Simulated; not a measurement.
A structure of Co-slab on NbN(111), Nb-ended-slab (a run towards one local minimum of the spacing) (the planes next to the gap being Nb below and Co above; layers strained to one cell; started ferromagnetic) off equilibrium:

```
CELL_PARAMETERS angstrom
      6.07017     0.00000     0.00000
     -3.03509     5.25692     0.00000
      0.00000     0.00000    34.23300
ATOMIC_POSITIONS crystal
  Nb 0.16667 0.33333 0.26290
  Nb 0.16667 0.83333 0.26290
  Nb 0.66667 0.33333 0.26290
  Nb 0.66667 0.83333 0.26290
  N  0.33333 0.16667 0.30009
  N  0.33333 0.66667 0.30009
  N  0.83333 0.16667 0.30009
  N  0.83333 0.66667 0.30009
  Nb 0.00000 0.00000 0.33728
  Nb 0.00000 0.50000 0.33728
  Nb 0.50000 0.00000 0.33728
  Nb 0.50000 0.50000 0.33728
  N  0.16667 0.33333 0.37447
  N  0.16667 0.83333 0.37447
  N  0.66667 0.33333 0.37447
  N  0.66667 0.83333 0.37447
  Nb 0.33333 0.16667 0.41166
  Nb 0.33333 0.66667 0.41166
  Nb 0.83333 0.16667 0.41166
  Nb 0.83333 0.66667 0.41166
  N  0.00000 0.00000 0.44884
  N  0.00000 0.50000 0.44884
  N  0.50000 0.00000 0.44884
  N  0.50000 0.50000 0.44884
  Nb 0.16667 0.33333 0.48603
  Nb 0.16667 0.83333 0.48603
  Nb 0.66667 0.33333 0.48603
  Nb 0.66667 0.83333 0.48603
  Co 0.38095 0.47619 0.56228
  Co 0.52381 0.90476 0.56228
  Co 0.66667 0.33333 0.56228
  Co 0.80952 0.76191 0.56228
  Co 0.95238 0.19048 0.56228
  Co 0.09524 0.61905 0.56228
  Co 0.23810 0.04762 0.56228
  Co 0.42857 0.28571 0.62055
  Co 0.57143 0.71429 0.62055
  Co 0.71429 0.14286 0.62055
  Co 0.85714 0.57143 0.62055
  Co 0.00000 0.00000 0.62055
  Co 0.14286 0.42857 0.62055
  Co 0.28571 0.85714 0.62055
  Co 0.38095 0.47619 0.67883
  Co 0.52381 0.90476 0.67883
  Co 0.66667 0.33333 0.67883
  Co 0.80952 0.76191 0.67883
  Co 0.95238 0.19048 0.67883
  Co 0.09524 0.61905 0.67883
  Co 0.23810 0.04762 0.67883
  Co 0.42857 0.28571 0.73711
  Co 0.57143 0.71429 0.73711
  Co 0.71429 0.14286 0.73711
  Co 0.85714 0.57143 0.73711
  Co 0.00000 0.00000 0.73711
  Co 0.14286 0.42857 0.73711
  Co 0.28571 0.85714 0.73711
```
Starting moments (μB, in the order of the record's atoms Nb Nb Nb Nb N N N N Nb Nb Nb Nb N N N N Nb Nb Nb Nb N N N N Nb Nb Nb Nb Co Co Co Co Co Co Co Co Co Co Co Co Co Co Co Co Co Co Co Co Co Co Co Co Co Co Co Co): 0.0 0.0 0.0 0.0 0.0 0.0 0.0 0.0 0.0 0.0 0.0 0.0 0.0 0.0 0.0 0.0 0.0 0.0 0.0 0.0 0.0 0.0 0.0 0.0 0.0 0.0 0.0 0.0 1.7 1.7 1.7 1.7 1.7 1.7 1.7 1.7 1.7 1.7 1.7 1.7 1.7 1.7 1.7 1.7 1.7 1.7 1.7 1.7 1.7 1.7 1.7 1.7 1.7 1.7 1.7 1.7.

Method: PBE+D3(BJ) (plane waves to 420 eV, PAW). Spin–orbit coupling is left out. Its k-point mesh 6×6×1, Fermi–Dirac width 0.05 eV. A dipole correction is on.

Problem. What forces act on the atoms (eV/Å, in the order given)?

Solution. 
```tsv
atom	Fx	Fy	Fz
Nb1	0.005	0.009	0.273
Nb2	0.005	-0.009	0.273
Nb3	0.000	0.000	0.251
Nb4	-0.010	0.000	0.273
N5	0.003	0.015	-0.977
N6	0.000	0.000	-0.979
N7	-0.014	-0.005	-0.977
N8	0.011	-0.010	-0.977
Nb9	0.000	0.000	0.456
Nb10	-0.002	-0.004	0.402
Nb11	-0.002	0.004	0.402
Nb12	0.004	0.000	0.402
N13	0.001	0.018	-0.050
N14	0.016	-0.010	-0.050
N15	0.000	0.000	-0.063
N16	-0.016	-0.008	-0.050
Nb17	-0.060	0.017	-0.406
Nb18	0.000	0.000	-0.332
Nb19	0.015	-0.060	-0.406
Nb20	0.044	0.043	-0.406
N21	0.000	0.000	0.813
N22	-0.017	-0.049	0.724
N23	-0.034	0.039	0.724
N24	0.051	0.010	0.724
Nb25	-0.052	0.118	1.591
Nb26	0.129	-0.014	1.591
Nb27	0.000	0.000	1.762
Nb28	-0.077	-0.104	1.591
Co29	0.292	0.113	-1.617
Co30	-0.244	0.197	-1.617
Co31	0.000	0.000	-0.619
Co32	0.303	-0.104	-1.567
Co33	-0.241	-0.210	-1.567
Co34	-0.048	-0.310	-1.617
Co35	-0.061	0.314	-1.567
Co36	0.033	0.040	-0.304
Co37	-0.011	0.047	-0.366
Co38	-0.052	0.009	-0.304
Co39	0.018	-0.049	-0.304
Co40	0.000	0.000	-0.444
Co41	0.046	-0.014	-0.366
Co42	-0.035	-0.033	-0.366
Co43	-0.014	0.001	0.322
Co44	0.006	-0.013	0.322
Co45	0.000	0.000	0.322
Co46	0.007	0.019	0.321
Co47	0.013	-0.015	0.321
Co48	0.008	0.012	0.322
Co49	-0.020	-0.004	0.321
Co50	-0.002	-0.007	0.545
Co51	0.001	0.007	0.547
Co52	0.007	0.002	0.545
Co53	-0.005	0.005	0.545
Co54	0.000	0.000	0.523
Co55	0.005	-0.005	0.547
Co56	-0.007	-0.002	0.547
```
